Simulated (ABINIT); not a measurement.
**ABINIT run on SrGe2Ru2 (I4/mmm, 5 atoms in the cell): self-consistent single point**

Method: LDA (PW92), norm-conserving pseudopotentials (PseudoDojo nc-sr-04 LDA standard) (plane waves; ABINIT 10.0.3).

Input as run:

```
# Sr(GeRu)2, PseudoDojo nc-sr-04 LDA standard
pp_dirpath "./"
pseudos "Sr.upf, Ge.upf, Ru.upf"
acell 5.9797236147 5.9797236147 5.9797236147 Angstrom
rprim
        -0.3599519206    0.3599519206    0.8607376079
         0.3599519206   -0.3599519206    0.8607376079
         0.3599519206    0.3599519206   -0.8607376079
natom 5
ntypat 3
znucl 38 32 44
typat 1 2 2 3 3
xred
         0.0000000000    0.0000000000    0.0000000000
         0.6421800000    0.6421800000    0.0000000000
         0.3578200000    0.3578200000    0.0000000000
         0.7500000000    0.2500000000    0.5000000000
         0.2500000000    0.7500000000    0.5000000000
ecut 44
occopt 7
tsmear 0.00183747
nband 45
kptopt 1
ngkpt 6 6 6
nshiftk 1
shiftk 0 0 0
nstep 60
tolvrs 1.0e-11
prtwf 0
prtden 0
enunit 1
```

Log, with long lists cut:

```
 Symmetries : space group I4/m m m (#139); Bravais tI (body-center tetrag.)

 -outvars: echo values of preprocessed input variables --------
            acell      1.1300039982E+01  1.1300039982E+01  1.1300039982E+01 Bohr
             ecut      4.40000000E+01 Hartree
           enunit           1
              ixc       -1012
         kptrlatt        6    0    0      0    6    0      0    0    6
          kptrlen      4.88096531E+01
            natom           5
            nband          45
            ngfft          72      72      72
             nkpt          30
            nstep          60
             nsym          16
           ntypat           3
           occopt           7
            rprim     -3.5995192060E-01  3.5995192060E-01  8.6073760790E-01
                       3.5995192060E-01 -3.5995192060E-01  8.6073760790E-01
                       3.5995192060E-01  3.5995192060E-01 -8.6073760790E-01
          spgroup         139
           tolvrs      1.00000000E-11
           tsmear      1.83747000E-03 Hartree
            typat      1  2  2  3  3
             xred      0.0000000000E+00  0.0000000000E+00  0.0000000000E+00
                       6.4218000000E-01  6.4218000000E-01  0.0000000000E+00
                       3.5782000000E-01  3.5782000000E-01  0.0000000000E+00
                       7.5000000000E-01  2.5000000000E-01  5.0000000000E-01
                       2.5000000000E-01  7.5000000000E-01  5.0000000000E-01
            znucl       38.00000   32.00000   44.00000

== DATASET  1 ==================================================================

 Real(R)+Recip(G) space primitive vectors, cartesian coordinates (Bohr,Bohr^-1):
 R(1)= -4.0674711  4.0674711  9.7263694  G(1)=  0.0000000  0.1229265  0.0514066
 R(2)=  4.0674711 -4.0674711  9.7263694  G(2)=  0.1229265  0.0000000  0.0514066
 R(3)=  4.0674711  4.0674711 -9.7263694  G(3)=  0.1229265  0.1229265  0.0000000
 Unit cell volume ucvol=  6.4366471E+02 bohr^3
 Angles (23,13,12)=  1.37805513E+02  1.37805513E+02  6.12009948E+01 degrees

 getcut: wavevector=  0.0000  0.0000  0.0000  ngfft=  72  72  72
         ecut(hartree)=     44.000   => boxcut(ratio)=   2.13430

12 -1012 2 -1 1812                            pspcod,pspxc,lmax,lloc,mmax
     nproj     2     2     2

12 -1012 2 -1 1524                            pspcod,pspxc,lmax,lloc,mmax
     nproj     2     2     2

12 -1012 2 -1 1548                            pspcod,pspxc,lmax,lloc,mmax
     nproj     2     2     2

   7.93949103E+03                                ecore*ucvol(ha*bohr**3)

_setup2: Arith. and geom. avg. npw (full set) are    8972.125    8972.117

--- !BeginCycle
solver: {iscf: 7, nstep: 60, nline: 4, wfoptalg: 0, }
tolerances: {tolvrs: 1.00E-11, }
...

     iter   Etot(hartree)      deltaE(h)  residm     vres2
 ETOT  1  -412.82956915016    -4.128E+02 6.399E-01 3.898E+03
 ETOT  2  -413.63796388078    -8.084E-01 4.109E-02 3.031E+04
 ETOT  3  -415.03792065955    -1.400E+00 8.737E-03 2.034E+03
 ETOT  4  -415.05793050988    -2.001E-02 8.253E-03 1.332E+03
 ETOT  5  -415.09687313215    -3.894E-02 5.662E-03 3.903E+01
 ETOT  6  -415.09726005162    -3.869E-04 2.705E-03 2.221E+01
   [... 3 lines left out ...]
 ETOT 10  -415.09790264229    -1.091E-07 7.314E-04 4.396E-05
 ETOT 11  -415.09790264367    -1.380E-09 1.049E-03 4.075E-07
 ETOT 12  -415.09790264366     4.945E-12 3.263E-04 4.690E-08
 ETOT 13  -415.09790264367    -1.074E-11 5.277E-04 1.500E-10
 ETOT 14  -415.09790264366     1.910E-11 2.191E-04 1.344E-12

 At SCF step   14       vres2   =  1.34E-12 < tolvrs=  1.00E-11 =>converged.

 Cartesian components of stress tensor (hartree/bohr^3)
  sigma(1 1)=  1.41728036E-04  sigma(3 2)=  0.00000000E+00
  sigma(2 2)=  1.41728036E-04  sigma(3 1)=  0.00000000E+00
  sigma(3 3)=  1.36034331E-04  sigma(2 1)=  0.00000000E+00

 ----iterations are completed or convergence reached----

 reduced coordinates (array xred) for    5 atoms
       0.000000000000      0.000000000000      0.000000000000
       0.642180000000      0.642180000000      0.000000000000
       0.357820000000      0.357820000000      0.000000000000
       0.750000000000      0.250000000000      0.500000000000
       0.250000000000      0.750000000000      0.500000000000
 cartesian forces (eV/Angstrom) at end:
    1     -0.00000000000000    -0.00000000000000    -0.00000000000000
    2      0.00000000000000    -0.00000000000000     0.10128279822914
    3     -0.00000000000000     0.00000000000000    -0.10128279822914
    4     -0.00000000000000    -0.00000000000000    -0.00000000000000
    5     -0.00000000000000    -0.00000000000000    -0.00000000000000
 frms,max,avg= 3.6983249E-02 1.0128280E-01   0.000E+00  0.000E+00  0.000E+00 e/A
 length scales= 11.300039982132 11.300039982132 11.300039982132 bohr
              =  5.979723614700  5.979723614700  5.979723614700 angstroms
 Fermi (or HOMO) energy (eV) =   9.07382   Average Vxc (eV)= -11.96542
 Eigenvalues (   eV  ) for nkpt=  30  k points:
 kpt#   1, nband= 45, wtk=  0.00463, kpt=  0.0000  0.0000  0.0000 (reduced coord)
 -62.69972  -62.67463  -32.94769  -32.94769  -32.79201  -32.79201  -32.69610  -32.66096
 -25.56614  -15.01261  -14.99777  -14.99777  -14.97861  -14.97861  -14.97018  -14.96622
 -14.95666  -14.94011  -14.92606   -7.67284   -7.67284   -7.62995   -1.32301    0.91486
   4.27223    5.65642    5.65642    5.87443    6.87315    7.42254    7.42254    8.43496
   9.01910    9.08286    9.17659    9.17659   10.22797   10.39275   12.90902   12.90902
  13.22450   14.04457   15.02135   15.10317   15.99583
 prteigrs : prtvol=0 or 1, do not print more k-points.

--- !EnergyTerms
comment             : Components of total free energy in Hartree
kinetic             :  2.08795005072058E+02
hartree             :  1.11122667093134E+02
xc                  : -8.54556335241179E+01
Ewald energy        : -2.61600027881959E+02
psp_core            :  1.23348241196955E+01
local_psp           : -3.27836851911315E+02
non_local_psp       : -7.24577714115577E+01
internal            : -4.15097788444063E+02
'-kT*entropy'       : -1.14199591996116E-04
total_energy        : -4.15097902643655E+02
total_energy_eV     : -1.12953883683174E+04
band_energy         : -3.26858905668557E+01
...

-Cartesian components of stress tensor (GPa)         [Pressure= -4.1139E+00 GPa]
- sigma(1 1)=  4.16978209E+00  sigma(3 2)=  0.00000000E+00
- sigma(2 2)=  4.16978209E+00  sigma(3 1)=  0.00000000E+00
- sigma(3 3)=  4.00226754E+00  sigma(2 1)=  0.00000000E+00

 Calculation completed.
```

The run converged in 14 iterations.

The starting cell comes from a database of computed structures (which also holds hypothetical and non-ambient phases and stackings), without a prior relaxation at this level. Its lattice was rescaled by a random factor within 2.5 % of one. Spin polarisation is off. With a pressure of about -4 GPa the cell is away from its equilibrium volume at this level.

Cost on one core of a shared machine: roughly 10 min.
